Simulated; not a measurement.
**InAgTe2: pressure 4.5 GPa**

The reference is InAgTe2 in the chalcopyrite structure (space group I-42d, No. 122; a = 6.569 Å, c = 12.999 Å).

One thing is altered: cell and atoms relaxed at a pressure of 4.5 GPa.

All numbers come from PBE/PAW, without spin-orbit coupling. Settings: 7×7×7 k-points, 0.05 eV Fermi–Dirac smearing.

| quantity | base | changed | shift |
|---|---|---|---|
| volume per atom | 35.06 Å³ | 31.85 Å³ | -3.21 Å³ |
| density | 5.66 g/cm³ | 6.23 g/cm³ | +0.57 g/cm³ |
| c/a ratio | 1.979 | 1.977 | -0.002 |
| shortest interatomic distance | 2.813 Å | 2.715 Å | -0.098 Å |
| enthalpy H = E + PV relative to the base's energy | – | +0.94 eV/atom | – |
| band gap (the Fermi level lies just above the conduction band edge in the base, and inside the gap in the changed cell) | 0.05 eV | 0.27 eV | +0.212 eV |

Final structure:

```
CELL_PARAMETERS angstrom
     -3.18188     3.18188     6.29129
      3.18188    -3.18188     6.29129
      3.18188     3.18188    -6.29129
ATOMIC_POSITIONS crystal
  In 0.50000 0.50000 0.00000
  In 0.25000 0.75000 0.50000
  Te 0.37500 0.36681 0.49181
  Te 0.63319 0.12500 0.00819
  Te 0.87500 0.88319 0.50819
  Te 0.11681 0.62500 0.99181
  Ag 0.00000 0.00000 0.00000
  Ag 0.75000 0.25000 0.50000
```

Cost of the whole job for the changed cell (relaxation, final SCF and bands): about 13 core-minutes (a rough figure).

With Te present, leaving out spin-orbit coupling can change the band edges. Load acts through the strain it causes; cell and atoms are relaxed under it. Stability against distortions was not tested. A zero or small gap of InAgTe2 can be the functional's error rather than a property of the material.
